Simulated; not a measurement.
# OH on monolayer 1H WS2, one in a 3x3 cell, started at the site 'over W at depth 1.6 Å'

The numbers are results of r2SCAN, at the PBE geometry (plane waves to 500 eV, PAW), not measurements.

Set-up: 29 atoms; mesh 2x2x1; 0.01 eV smearing; dipole correction on; single point; no symmetry held, on the structure that PBE left; spin-polarised, ending with about 1.0 μB a cell; orders that need a larger cell were not tried, no spin-orbit, no U, no dispersion correction. The program's check for a lower electronic state was not made. At the end it is bonded to S. In PBE it is, or lies within 0.03 eV of, the lowest of the starts that converged; the order may differ at this level.

```yaml
adsorption energy against H2O(g) − ½ H2(g) at the same level: 2.62 eV
change_of_the_step_from_the_bottom_to_the_top_vacuum_level_against_the_clean_slab: 0.052 eV
height of the binding atom over the mean of the host atoms within 0.3 Å of the top one: 1.867 Å
magnetic_moment_of_the_cell: 1.00 μB
nearest_host_atoms_of_the_binding_atom: S at 1.99 Å, S at 3.13 Å, S at 3.40 Å
note: in the relaxation the adsorbate left its starting site by 1.3 Å
cost: roughly 5 core-minutes
```

A negative adsorption energy means that the adsorbate is more stable on the surface than in its reference.
